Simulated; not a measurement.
(AlN)7/(ZnO)1 wurtzite (10-10) superlattice on GaN

A (10-10) superlattice of 7 layers of AlN and 1 of ZnO (both in the wurtzite type), in-plane lattice that of GaN; the cell holds Al14N14Zn2O2.

The numbers are results of PBE (plane waves to 420 eV, PAW), not measurements. Spin–orbit coupling is left out; PBE gaps are too small against experiment. Its k-point mesh 7×5×1, Fermi–Dirac width 0.01 eV.

- period = 21.45 Å
- in-plane lattice vector = 3.218 Å
- strain of bulk AlN held on this lattice, in plane and along the normal = +2.81 and +4.50 %, then -1.88 %
- strain of bulk ZnO held on this lattice, in plane and along the normal = -1.87 and -0.95 %, then +1.53 %
- PBE gap of the superlattice over the mesh and listed points off it = 2.77 eV

```xyz
32
Lattice="3.2181 0.0000 0.0000 0.0000 5.2437 0.0000 0.0000 0.0000 21.4463" Properties=species:S:1:pos:R:3 pbc="T T T"
Al     0.0000     0.0232     0.0048
N      0.0000     1.9418     0.0561
Al     1.6091     2.6121     0.8593
N      1.6091     4.5798     0.8191
Al     1.6091    -0.0098     2.6349
N      1.6091     1.9599     2.6658
Al     0.0000     2.6077     3.5159
N      0.0000     4.5815     3.4887
Al     0.0000    -0.0119     5.2940
N      0.0000     1.9595     5.3183
Al     1.6091     2.6091     6.1733
N      1.6091     4.5813     6.1510
Al     1.6091    -0.0125     7.9539
N      1.6091     1.9595     7.9755
Al     0.0000     2.6093     8.8323
N      0.0000     4.5813     8.8108
Al     0.0000    -0.0128    10.6129
N      0.0000     1.9595    10.6352
Al     1.6091     2.6100    11.4922
N      1.6091     4.5813    11.4679
Al     1.6091    -0.0142    13.2703
N      1.6091     1.9596    13.2976
Al     0.0000     2.6120    14.1513
N      0.0000     4.5818    14.1204
Al     0.0000    -0.0098    15.9269
N      0.0000     1.9579    15.9671
Al     1.6091     2.6451    16.7815
N      1.6091     4.5636    16.7301
Zn     1.6091     0.0154    18.5778
O      1.6091     2.1078    18.5278
Zn     0.0000     2.6373    19.6547
O      0.0000     4.7297    19.7047
```
